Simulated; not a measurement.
Level of theory: PBE (plane waves to 420 eV, PAW).

Plane-averaged electrostatic potential energy along the normal, in eV from the Fermi level, for a constructed model of the (0001) surface of hcp Ru, a layer of Ga in place of the third plane (bottom of the slab: a bare face, its two planes held):

```
z (Å)  V (eV)
-----  ------
3.53     5.14
3.83     5.14
4.12     5.13
4.42     5.13
4.71     5.12
5.01     5.11
5.30     5.07
5.59     5.00
5.89     4.85
6.18     4.54
6.48     3.88
6.77     2.48
7.07    -0.53
7.36    -8.38
7.66   -20.15
7.95   -27.57
8.24   -25.14
8.54   -14.77
8.83    -4.51
9.13    -1.72
9.42    -6.20
9.72   -17.38
10.01  -26.83
10.31  -27.40
10.60  -18.69
10.89   -7.34
11.19   -2.20
11.48   -4.74
11.78  -14.89
12.07  -25.36
12.37  -27.92
12.66  -20.67
12.96   -9.22
13.25   -2.48
13.54   -2.68
13.84   -6.76
14.13  -10.04
14.43  -11.17
14.72  -10.06
15.02   -6.77
15.31   -2.66
15.61   -2.36
15.90   -8.86
16.19  -20.32
16.49  -27.86
16.78  -25.73
17.08  -15.51
17.37   -5.24
17.67   -2.77
17.96   -8.86
18.26  -20.24
18.55  -27.64
18.84  -25.23
19.14  -14.80
19.43   -4.03
19.73    0.99
20.02    3.05
20.32    4.02
20.61    4.49
20.91    4.72
21.20    4.83
21.49    4.88
21.79    4.91
22.08    4.92
22.38    4.92
22.67    4.93
22.97    4.93
```

Slab: 6 atoms, 10.4 Å thick at the start with caps and adatoms (thin: gaps and levels are the slab's own); k 16x16x1, smearing 0.1 eV, dipole-corrected; 2 atoms held, the rest relaxed; symmetry of the start imposed; no spin, no spin-orbit, no U. In PBE it is, or lies within 0.01 eV a 1x1 cell of, the lowest of the 2 structures of its composition computed so far; subsurface sites and larger cells were not tried.

The vacuum level lies 4.93 eV above the Fermi level over the top face and 5.14 eV above it under the bottom face.
